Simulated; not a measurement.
Surface energy of the (20-23) surface of hcp Lu in its 1x1 cell, outermost plane spacing 0.19 Å in the ideal cut, worked from total energies, which count from the potentials' own zero.

The numbers are results of LDA, at the PBE geometry (plane waves to 420 eV, PAW), not measurements.

Model: 20-atom slab, 10.7 Å thick at the start, 11x3x1 mesh, Fermi-Dirac 0.1 eV, dipole correction, single point; on the structure that PBE left under its start's symmetry; no spin, no spin-orbit, no U.

```
quantity                                               value
-------------------------------------------  ---------------
slab, Lu20                                   -289850.6623 eV
bulk cell, Lu2, on the slab's in-plane mesh   -28985.8799 eV
area of one face                                   49.893 Å²
```

What surface energy follows, as the mean over the slab's two faces?

the slab holds N = 10 bulk cells, so E(slab) − N·E(bulk) = 8.137 eV. Divided by 2A = 99.79 Å² this is 81.5 meV/Å², and with 1 eV/Å² = 16.02 J/m², γ = 1.31 J/m².
